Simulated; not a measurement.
## Cr2GeC under a change: uniaxial strain ε_zz = −5.79 %

Take Cr₂GeC (space group P6_3/mmc, No. 194; a = 2.899 Å, c = 11.892 Å; non-magnetic; a cell from a computed database, its experimental status unchecked) as the base. Axes: x lies along a and z along c of the hexagonal cell.

Now apply this change: the cell is compressed by 5.79 % along z with no lateral relaxation; the atoms relax in the strained cell.

The values are results of PBEsol (plane waves to 420 eV, PAW, no spin-orbit coupling), not measurements. k-mesh 18×18×4 (Γ-centred); smearing 0.05 eV (Fermi–Dirac).

```csv
quantity,base,changed,shift
volume per atom,10.82 Å³,10.19 Å³,-0.63 Å³
space group,P6_3/mmc (No. 194),P6_3/mmc (No. 194),–
shortest interatomic distance,1.959 Å,1.939 Å,-0.020 Å
energy relative to the base (free energy F),0 meV/atom,+46 meV/atom,+46 meV/atom
"pressure (mean of the normal stresses, compression positive)",0.0 GPa,16.1 GPa,+16.1 GPa
band gap,zero,zero,–
largest internal atomic displacement,–,0.021 Å,–
"stress (xx, yy, zz, yz, xz, xy; compression positive) (rough)",–,"(11.8, 11.8, 24.8, 0.0, 0.0, 0.0) GPa",–
```

Final structure:

```
Cr2GeC
1.0
    2.89859     0.00000     0.00000
   -1.44930     2.51026     0.00000
    0.00000     0.00000    11.20300
Cr Ge C
4 2 2
Direct
  0.66667   0.33333   0.58745
  0.33333   0.66667   0.41255
  0.33333   0.66667   0.08745
  0.66667   0.33333   0.91255
  0.66667   0.33333   0.25000
  0.33333   0.66667   0.75000
  0.00000   0.00000   0.50000
  0.00000   0.00000   0.00000
```

Without a gap, meshes like the base's 18×18×4 leave anisotropic stresses uncertain by several tenths of a GPa, and small strain energies with them. No phonon test of stability was made. Starting moments died away, wholly or in part, for the base; another magnetic solution may exist. All final runs are without spin polarisation. Cr2GeC has a high density of states at the Fermi level and may be magnetic at this level.

The program is an electronic-structure code.
